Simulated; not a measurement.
BP: point defects

Base system: an 8-atom supercell of BP in the zinc blende structure (space group F-43m, No. 216; a = 4.5202 Å) at its relaxed geometry.

One neutral defect a cell, atoms relaxed at fixed cell.

Level of theory: plane-wave PAW DFT at the PBEsol level (unnamed code 420 eV), no spin-orbit coupling.

| case | pressure | largest displacement of a host atom from its site in the perfect cell |
|---|---|---|
| perfect supercell | 0.0 GPa | – |
| B vacancy, symmetric start | -4.0 GPa | 0.00 Å |
| P on a B site (antisite) | (withheld) | (withheld) |
| P vacancy, symmetric start | -2.6 GPa | 0.13 Å |
| Li interstitial (started 1.96 Å from the nearest host atom), symmetric start | 12.5 GPa | 0.09 Å |
| P interstitial (started 1.96 Å from the nearest host atom) | 30.8 GPa | 1.13 Å |

Problem. Complete the table.

Solution. 
- P on a B site (antisite), pressure: 17.1 GPa
- P on a B site (antisite), largest displacement of a host atom from its site in the perfect cell: 0.18 Å

Other magnetic states of the defect cells were not ruled out. In so small a cell the defect repeats every few ångströms: this is an ordered compound, not a dilute defect. The mesh was chosen for an insulator and is coarse for the defect cells without a gap, which include both vacancies and both interstitials. Defects with a symmetric start kept the site's symmetry and may sit on a saddle; the others started slightly shaken. Seeded moments were not kept for P on a B site (antisite), P vacancy, Li interstitial (started 1.96 Å from the nearest host atom) and P interstitial (started 1.96 Å from the nearest host atom).
